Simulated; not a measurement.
A geometry from early in the relaxation of a constructed model of the (111) surface of fcc Ag, a pseudomorphic layer of Si in the host's stacking (bottom of the slab: a bare face, its two planes held).

```
CELL_PARAMETERS angstrom
      2.93338     0.00000     0.00000
     -1.46669     2.54038     0.00000
      0.00000     0.00000    30.50000
ATOMIC_POSITIONS crystal
  Ag 0.33333 0.66667 0.26963
  Ag 0.66667 0.33333 0.34816
  Ag 0.00000 0.00000 0.42611
  Ag 0.33333 0.66667 0.50453
  Ag 0.66667 0.33333 0.58339
  Ag 0.00000 0.00000 0.66402
  Si 0.33333 0.66667 0.73530
```

Slab: 7 atoms, 14.1 Å thick at the start with caps and adatoms; k 15x15x1, smearing 0.1 eV, dipole-corrected; one frame; start symmetry kept, larger cells not searched; no spin, no spin-orbit, no U.

Problem. Which of the free atoms feel forces over three tenths of the largest in PBE, and what are they? Held atoms (counted from 1): 1, 2.

Solution. 

```
atom  Fx (eV/Å)    Fy     Fz
----  ---------  ----  -----
Ag6        0.00  0.00  -0.17
Si7        0.00  0.00   0.09
Ag5        0.00  0.00   0.08
```
